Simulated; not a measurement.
The starting structures come from a database of crystals and need not be the phases stable at ambient conditions.

 Where the default PAW files enter, the runs use the earlier of the program's two default sets.

**Evanescent states of SrClF (P4/nmm, not sure to be the ambient phase, 6 atoms a cell, 19.8 Å³ an atom, -2 GPa at this level) along the normal of (100)**

The numbers are results of PBEsol (plane waves, PAW), not measurements.

The gap is the functional's own, uncorrected, and κ follows it; spin-orbit coupling is left out. Mid-gap values are interpolated between the computed energies.

Energies count from the valence-band top; κ is the least over a 8×6 mesh across the current.

```tsv
E (eV)	κ (1/Å)	where
0.14	0.145	Γ
0.41	0.234	Γ
0.68	0.286	Γ
0.94	0.320	Γ
1.22	0.346	Γ
1.49	…	Γ
1.75	…	Γ
2.02	…	Γ
2.29	…	Γ
2.56	…	Γ
2.83	…	Γ
3.10	…	Γ
3.38	…	Γ
3.65	…	Γ
3.92	…	Γ
4.18	…	Γ
4.46	0.329	Γ
4.72	0.305	Γ
5.00	0.277	Γ
5.26	0.240	Γ
5.54	0.169	Γ
```

Fill in the missing entries.


- 1.49, κ (1/Å): 0.364
- 1.75, κ (1/Å): 0.377
- 2.02, κ (1/Å): 0.386
- 2.29, κ (1/Å): 0.392
- 2.56, κ (1/Å): 0.394
- 2.83, κ (1/Å): 0.393
- 3.10, κ (1/Å): 0.390
- 3.38, κ (1/Å): 0.384
- 3.65, κ (1/Å): 0.375
- 3.92, κ (1/Å): 0.363
- 4.18, κ (1/Å): 0.348
